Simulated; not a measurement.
## BaAg2GeS4, response to strain

The parent structure is BaAg₂GeS₄ (space group I-42m, No. 121; a = 6.846 Å, c = 8.279 Å). Axes: x, y, z lie along a, b, c of the conventional cell.

Strains are applied to the cell and any free atomic positions relax.

The values are results of PBE/PAW, spin-orbit coupling left out, not measurements.

| case | band gap | width of the top valence band | electron mass |
|---|---|---|---|
| base | 0.55 eV | 1.29 eV | 0.27 mₑ along c, 0.18 mₑ across (at Γ) |
| uniaxial strain ε_zz = +0.75 % | 0.57 eV | … | 0.26 mₑ along z, 0.18 mₑ across (at Γ) |
| uniaxial strain ε_zz = +1.50 % | … | … | 0.26 mₑ along z, 0.18 mₑ across (at Γ) |
| uniaxial strain ε_zz = +2.25 % | 0.61 eV | 1.18 eV | 0.25 mₑ along z, 0.18 mₑ across (at Γ) |
| uniaxial strain ε_zz = +3.00 % | … | 1.15 eV | 0.25 mₑ along z, 0.18 mₑ across (at Γ) |

Q: Complete the table.

A: 
- uniaxial strain ε_zz = +0.75 %, width of the top valence band: 1.25 eV
- uniaxial strain ε_zz = +1.50 %, band gap: 0.59 eV
- uniaxial strain ε_zz = +1.50 %, width of the top valence band: 1.22 eV
- uniaxial strain ε_zz = +3.00 %, band gap: 0.63 eV

Masses are band curvatures over ±0.01 Å⁻¹ around the edge. No phonon test of stability was made.
